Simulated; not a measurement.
## How a calculation on a sheet of ZrSe2 (3 atoms in the cell) responds to its settings

```
ZrSe2
1.0
    3.86636     0.00000     0.00000
   -1.93318     3.34837     0.00000
    0.00000     0.00000    17.09987
Zr Se
1 2
Direct
  0.00000   0.00000   0.50000
  0.33333   0.66667   0.59064
  0.66667   0.33333   0.40936
```

Base run A: the program with PBE, self-consistent single point.

Its settings: basis.ecutwfc = 30.9 Ry; kpoints.mp_grid.grid = 8 8 1; hamiltonian.xc = pbe; hamiltonian.pseudopotentials = {kind: paw} (the program's default PAW files); scf.occupations.method = fermi_dirac; scf.occupations.width = 0.0073 Ry.

The starting cell was generated: these elements placed on a structure prototype, without a prior relaxation; it need not be a known phase or ordering of this composition. Its lattice was rescaled in the plane by a random factor within 2.5 % of one.

ΔF is the free energy per atom less that of run A. 

```json
[
 {"run": "A", "change": "base", "ΔF (meV/atom)": "0.00", "largest force (eV/Å)": "0.014", "gap on the mesh (eV)": "0.707", "iterations": "7"},
 {"run": "B", "change": "scf.mixing.preconditioner: default (the program chose Resta) → none", "ΔF (meV/atom)": "0.00", "largest force (eV/Å)": "0.014", "gap on the mesh (eV)": "0.707", "iterations": "6"},
 {"run": "C", "change": "scf.mixing.preconditioner: default (the program chose Resta) → kerker", "ΔF (meV/atom)": "0.00", "largest force (eV/Å)": "0.014", "gap on the mesh (eV)": "0.707", "iterations": "13"},
 {"run": "D", "change": "scf.mixing.preconditioner: default (the program chose Resta) → kerker_dos", "ΔF (meV/atom)": "0.00", "largest force (eV/Å)": "0.014", "gap on the mesh (eV)": "0.707", "iterations": "7"},
 {"run": "E", "change": "scf.mixing.preconditioner: default (the program chose Resta) → resta; scf.mixing.eps_inf: default → 5", "ΔF (meV/atom)": "0.00", "largest force (eV/Å)": "0.014", "gap on the mesh (eV)": "0.707", "iterations": "6"},
 {"run": "F", "change": "scf.mixing.preconditioner: default (the program chose Resta) → ldos", "ΔF (meV/atom)": "0.00", "largest force (eV/Å)": "0.014", "gap on the mesh (eV)": "0.707", "iterations": "6"},
 {"run": "G", "change": "scf.mixing.preconditioner: default (the program chose Resta) → local_kerker", "ΔF (meV/atom)": "0.00", "largest force (eV/Å)": "0.014", "gap on the mesh (eV)": "0.707", "iterations": "7"},
 {"run": "H", "change": "scf.mixing.preconditioner: default (the program chose Resta) → kerker; scf.mixing.q_tf: default → 0.2", "ΔF (meV/atom)": "0.00", "largest force (eV/Å)": "0.014", "gap on the mesh (eV)": "0.707", "iterations": "7"},
 {"run": "I", "change": "scf.mixing.preconditioner: default (the program chose Resta) → kerker; scf.mixing.q_tf: default → 0.5", "ΔF (meV/atom)": "0.00", "largest force (eV/Å)": "0.014", "gap on the mesh (eV)": "0.707", "iterations": "8"},
 {"run": "J", "change": "scf.mixing.preconditioner: default (the program chose Resta) → kerker; scf.mixing.q_tf: default → 1.5", "ΔF (meV/atom)": "0.00", "largest force (eV/Å)": "0.014", "gap on the mesh (eV)": "0.707", "iterations": "11"}
]
```

Runs B, C, D, E, F, G, H, I, J gave the same state as A (within 1 meV/atom). The fewest iterations to that state were 6 (B, E, F); the most were 13.

Keys are those of the program.
